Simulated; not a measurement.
Start of a relaxation of (Ga,In)P alloy cell Ga3In5P8 (zinc blende start), prepared with a machine-learned potential:

```xyz
16
Lattice="0.0000 5.7595 5.7595 5.7618 -0.0023 5.7618 5.7595 5.7595 0.0000" Properties=species:S:1:pos:R:3 pbc="T T T"
In    -0.0389    -0.0026    -0.0389
In     2.8823     2.9186    -0.0389
In     2.9166    -0.0369     2.9166
Ga     5.7948     2.8444     2.8775
In    -0.0389     2.9186     2.8823
In     2.8488     5.7905     2.8488
Ga     2.8775     2.8444     5.7948
Ga     5.7948     5.7618     5.7948
P      1.4407     1.4390     1.4407
P      4.3928     4.2464     1.5095
P      4.3223     1.5850     4.3223
P      7.0542     4.3169     4.3223
P      1.5095     4.2464     4.3928
P      4.3928     7.1297     4.3928
P      4.3223     4.3169     7.0542
P      7.1344     7.2643     7.1344
```

Computed with PBE (plane waves to 420 eV, PAW). Scalar-relativistic, without spin–orbit coupling. Its k-point mesh 4×4×4, Fermi–Dirac width 0.01 eV.

Held fixed: nothing of the cell; free forces relaxed under 0.03 eV/Å.

Task: What does it relax into, and how much energy is released?

Result: The energy falls by 0.146 eV, and the end has space group R3m, which the start had and the run cannot lower.

```xyz
16
Lattice="0.0000 5.7967 5.7967 5.7963 0.0004 5.7963 5.7967 5.7967 0.0000" Properties=species:S:1:pos:R:3 pbc="T T T"
In    -0.0075    -0.0013    -0.0075
In     2.8996     2.9058    -0.0075
In     2.8983     0.0000     2.8983
Ga     5.7950     2.9001     2.9022
In    -0.0075     2.9058     2.8996
In     2.9022     5.7928     2.9022
Ga     2.9022     2.9001     5.7950
Ga     5.7950     5.7929     5.7950
P      1.4446     1.4538     1.4446
P      4.4116     4.2835     1.5105
P      4.3442     1.5687     4.3442
P      7.1264     4.3508     4.3442
P      1.5105     4.2835     4.4116
P      4.4116     7.1846     4.4116
P      4.3442     4.3508     7.1264
P      7.1946     7.2972     7.1946
```
